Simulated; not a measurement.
Take HgS in the zinc blende structure (space group F-43m, No. 216; a = 5.992 Å) as the base. Axes: x, y, z lie along the cube axes.

Computed with PBE, without spin-orbit coupling.

Base values:

```
Item      Result
--------  ------
Band gap    zero
```

It is then changed as follows: biaxial strain −3.86 %, plane normal [111], relaxed out of plane (Cartesian); in-plane vectors clamped, the third vector and the atoms free.

**Question.** Predict the new energy relative to the base.

**Answer.** The energy increases by 22 meV/atom.

**Question.** What does the calculation give for the band gap after the change?

**Answer.** The band gap stays zero.

A case with no gap was solved on a k-mesh chosen for an insulator, which is coarse for it. Spin-orbit coupling, missing from the scalar runs, can matter with Hg. Stability against distortions was not tested. The final runs are not spin-polarised. The zero or small gap of HgS can change with the level of theory.
